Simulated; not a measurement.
A structure of (CdS)15/(CdSe)5 wurtzite (0001) superlattice on CdSe off equilibrium:

```xyz
40
Lattice="4.3828 0.0000 0.0000 -2.1914 3.7956 0.0000 0.0000 0.0000 67.6195" Properties=species:S:1:pos:R:3 pbc="T T T"
Cd     0.0000     2.5304     0.0000
S      0.0000     2.5304     2.4932
Cd     2.1914     1.2652     3.3155
S      2.1914     1.2652     5.8087
Cd     0.0000     2.5304     6.6310
S      0.0000     2.5304     9.1242
Cd     2.1914     1.2652     9.9465
S      2.1914     1.2652    12.4397
Cd     0.0000     2.5304    13.2619
S      0.0000     2.5304    15.7552
Cd     2.1914     1.2652    16.5774
S      2.1914     1.2652    19.0707
Cd     0.0000     2.5304    19.8929
S      0.0000     2.5304    22.3862
Cd     2.1914     1.2652    23.2084
S      2.1914     1.2652    25.7016
Cd     0.0000     2.5304    26.5239
S      0.0000     2.5304    29.0171
Cd     2.1914     1.2652    29.8394
S      2.1914     1.2652    32.3326
Cd     0.0000     2.5304    33.1549
S      0.0000     2.5304    35.6481
Cd     2.1914     1.2652    36.4703
S      2.1914     1.2652    38.9636
Cd     0.0000     2.5304    39.7858
S      0.0000     2.5304    42.2791
Cd     2.1914     1.2652    43.1013
S      2.1914     1.2652    45.5945
Cd     0.0000     2.5304    46.4168
S      0.0000     2.5304    48.9100
Cd     2.1914     1.2652    49.7323
Se     2.1914     1.2652    52.4225
Cd     0.0000     2.5304    53.3097
Se     0.0000     2.5304    55.9999
Cd     2.1914     1.2652    56.8871
Se     2.1914     1.2652    59.5774
Cd     0.0000     2.5304    60.4646
Se     0.0000     2.5304    63.1548
Cd     2.1914     1.2652    64.0420
Se     2.1914     1.2652    66.7322
```

All values below come from PBE (plane waves to 420 eV, PAW). Scalar-relativistic, without spin–orbit coupling. Its k-point mesh 6×6×1, Fermi–Dirac width 0.01 eV.

### Question
What forces act on the atoms (eV/Å, in the order given), and what is the pressure?

### Answer
```tsv
atom	Fx	Fy	Fz
Cd1	0.000	0.000	-0.267
S2	0.000	0.000	0.533
Cd3	0.000	0.000	-0.477
S4	0.000	0.000	0.494
Cd5	0.000	0.000	-0.493
S6	0.000	0.000	0.492
Cd7	0.000	0.000	-0.492
S8	0.000	0.000	0.491
Cd9	0.000	0.000	-0.491
S10	0.000	0.000	0.491
Cd11	0.000	0.000	-0.491
S12	0.000	0.000	0.491
Cd13	0.000	0.000	-0.491
S14	0.000	0.000	0.491
Cd15	0.000	0.000	-0.491
S16	0.000	0.000	0.491
Cd17	0.000	0.000	-0.491
S18	0.000	0.000	0.491
Cd19	0.000	0.000	-0.491
S20	0.000	0.000	0.491
Cd21	0.000	0.000	-0.491
S22	0.000	0.000	0.491
Cd23	0.000	0.000	-0.492
S24	0.000	0.000	0.492
Cd25	0.000	0.000	-0.492
S26	0.000	0.000	0.493
Cd27	0.000	0.000	-0.495
S28	0.000	0.000	0.496
Cd29	0.000	0.000	-0.500
S30	0.000	0.000	0.538
Cd31	0.000	0.000	-0.094
Se32	0.000	0.000	-0.166
Cd33	0.000	0.000	0.126
Se34	0.000	0.000	-0.138
Cd35	0.000	0.000	0.138
Se36	0.000	0.000	-0.138
Cd37	0.000	0.000	0.140
Se38	0.000	0.000	-0.140
Cd39	0.000	0.000	0.146
Se40	0.000	0.000	-0.196
```

Pressure: -1.63 GPa.
